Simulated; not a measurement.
## MoS2, response to strain

Consider MoS2 in the 3R-MoS2 type structure (space group R3m, No. 160; layered, stacked along the Cartesian z axis).

```xyz
3
Lattice="1.5766 0.9102 5.9971 -1.5766 0.9102 5.9971 0.0000 -1.8204 5.9971" Properties=species:S:1:pos:R:3 pbc="T T T"
Mo     0.0000     0.0000     0.0003
S      0.0000     0.0000    13.5573
S      0.0000     0.0000    10.4302
```

Cartesian axes are those of the cell as printed.

Strains are applied to the cell and any free atomic positions relax; under biaxial strain the out-of-plane vector relaxes too; under stress the whole cell relaxes.

Calculations: DFT with PBE-D3(BJ), PAW potentials and a 420 eV plane-wave cutoff, scalar-relativistic without spin-orbit coupling.

Candidates:
(a) biaxial strain −4.13 %, plane normal [001], relaxed out of plane
(b) uniaxial strain ε_xx = +0.25 %
(c) uniaxial stress, 5 GPa compression along z
(d) isotropic strain −2.53 %
(e) isotropic strain −1.37 %

Before the change:

```
Property    Value
--------  -------
Band gap  0.77 eV
```

Problem. Order them by band gap, highest first.

Solution. (a) biaxial strain −4.13 %, plane normal [001], relaxed out of plane (0.94 eV), (b) uniaxial strain ε_xx = +0.25 % (0.77 eV), (e) isotropic strain −1.37 % (0.68 eV), (d) isotropic strain −2.53 % (0.58 eV), (c) uniaxial stress, 5 GPa compression along z (0.45 eV)

Beyond what the load breaks, stability against distortions was not tested.
